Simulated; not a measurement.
Start of a relaxation of (ZnSe)3/(CdSe)5 wurtzite (11-20) superlattice on ZnSe (ZnSe held in this type, which need not be the stable form):

```yaml
crystal:
  lattice:
    - [7.01030, 0.00000, 0.00000]
    - [0.00000, 6.64665, 0.00000]
    - [0.00000, 0.00000, 17.62166]
  atoms:
    - { symbol: Zn, position: [0.00000, 0.00000, 0.00000] }
    - { symbol: Se, position: [0.00000, 0.37600, 0.00000] }
    - { symbol: Zn, position: [0.66667, 0.50000, 0.00000] }
    - { symbol: Se, position: [0.66667, 0.87600, 0.00000] }
    - { symbol: Zn, position: [0.50000, 0.00000, 0.11485] }
    - { symbol: Se, position: [0.50000, 0.37600, 0.11485] }
    - { symbol: Zn, position: [0.16667, 0.50000, 0.11485] }
    - { symbol: Se, position: [0.16667, 0.87600, 0.11485] }
    - { symbol: Zn, position: [0.00000, 0.00000, 0.22970] }
    - { symbol: Se, position: [0.00000, 0.37600, 0.22970] }
    - { symbol: Zn, position: [0.66667, 0.50000, 0.22970] }
    - { symbol: Se, position: [0.66667, 0.87600, 0.22970] }
    - { symbol: Cd, position: [0.50000, 0.00000, 0.35267] }
    - { symbol: Se, position: [0.50000, 0.37600, 0.35267] }
    - { symbol: Cd, position: [0.16667, 0.50000, 0.35267] }
    - { symbol: Se, position: [0.16667, 0.87600, 0.35267] }
    - { symbol: Cd, position: [0.00000, 0.00000, 0.48376] }
    - { symbol: Se, position: [0.00000, 0.37600, 0.48376] }
    - { symbol: Cd, position: [0.66667, 0.50000, 0.48376] }
    - { symbol: Se, position: [0.66667, 0.87600, 0.48376] }
    - { symbol: Cd, position: [0.50000, 0.00000, 0.61485] }
    - { symbol: Se, position: [0.50000, 0.37600, 0.61485] }
    - { symbol: Cd, position: [0.16667, 0.50000, 0.61485] }
    - { symbol: Se, position: [0.16667, 0.87600, 0.61485] }
    - { symbol: Cd, position: [0.00000, 0.00000, 0.74594] }
    - { symbol: Se, position: [0.00000, 0.37600, 0.74594] }
    - { symbol: Cd, position: [0.66667, 0.50000, 0.74594] }
    - { symbol: Se, position: [0.66667, 0.87600, 0.74594] }
    - { symbol: Cd, position: [0.50000, 0.00000, 0.87703] }
    - { symbol: Se, position: [0.50000, 0.37600, 0.87703] }
    - { symbol: Cd, position: [0.16667, 0.50000, 0.87703] }
    - { symbol: Se, position: [0.16667, 0.87600, 0.87703] }
```

These are PBE (plane waves to 420 eV, PAW) values and carry that method's errors. No spin–orbit coupling. Its k-point mesh 4×4×2, Fermi–Dirac width 0.01 eV.

Held fixed: cell quantities a, b, angles; free forces relaxed under 0.02 eV/Å.

Task: What does it relax into, and how much energy is released?

Result: The energy falls by 1.768 eV, and the end has space group Pmc2_1, which the start had and the run cannot lower.

```yaml
crystal:
  lattice:
    - [7.01030, 0.00000, 0.00000]
    - [0.00000, 6.64665, 0.00000]
    - [0.00000, 0.00000, 17.98134]
  atoms:
    - { symbol: Zn, position: [0.99216, 0.99379, 0.00327] }
    - { symbol: Se, position: [0.00299, 0.36456, 0.00421] }
    - { symbol: Zn, position: [0.67450, 0.49379, 0.00327] }
    - { symbol: Se, position: [0.66368, 0.86456, 0.00421] }
    - { symbol: Zn, position: [0.49516, 0.99395, 0.11485] }
    - { symbol: Se, position: [0.50263, 0.36668, 0.11485] }
    - { symbol: Zn, position: [0.17151, 0.49395, 0.11485] }
    - { symbol: Se, position: [0.16403, 0.86668, 0.11485] }
    - { symbol: Zn, position: [0.99216, 0.99379, 0.22643] }
    - { symbol: Se, position: [0.00299, 0.36456, 0.22550] }
    - { symbol: Zn, position: [0.67450, 0.49379, 0.22643] }
    - { symbol: Se, position: [0.66368, 0.86456, 0.22550] }
    - { symbol: Cd, position: [0.49341, 0.99476, 0.34871] }
    - { symbol: Se, position: [0.53636, 0.38992, 0.34755] }
    - { symbol: Cd, position: [0.17326, 0.49476, 0.34871] }
    - { symbol: Se, position: [0.13031, 0.88992, 0.34755] }
    - { symbol: Cd, position: [0.98530, 0.99668, 0.48056] }
    - { symbol: Se, position: [0.04236, 0.38871, 0.48266] }
    - { symbol: Cd, position: [0.68137, 0.49668, 0.48056] }
    - { symbol: Se, position: [0.62431, 0.88871, 0.48266] }
    - { symbol: Cd, position: [0.48232, 0.00002, 0.61485] }
    - { symbol: Se, position: [0.54458, 0.39051, 0.61485] }
    - { symbol: Cd, position: [0.18434, 0.50002, 0.61485] }
    - { symbol: Se, position: [0.12209, 0.89051, 0.61485] }
    - { symbol: Cd, position: [0.98530, 0.99668, 0.74914] }
    - { symbol: Se, position: [0.04236, 0.38871, 0.74704] }
    - { symbol: Cd, position: [0.68137, 0.49668, 0.74914] }
    - { symbol: Se, position: [0.62431, 0.88871, 0.74704] }
    - { symbol: Cd, position: [0.49341, 0.99476, 0.88099] }
    - { symbol: Se, position: [0.53636, 0.38992, 0.88215] }
    - { symbol: Cd, position: [0.17326, 0.49476, 0.88099] }
    - { symbol: Se, position: [0.13031, 0.88992, 0.88215] }
```
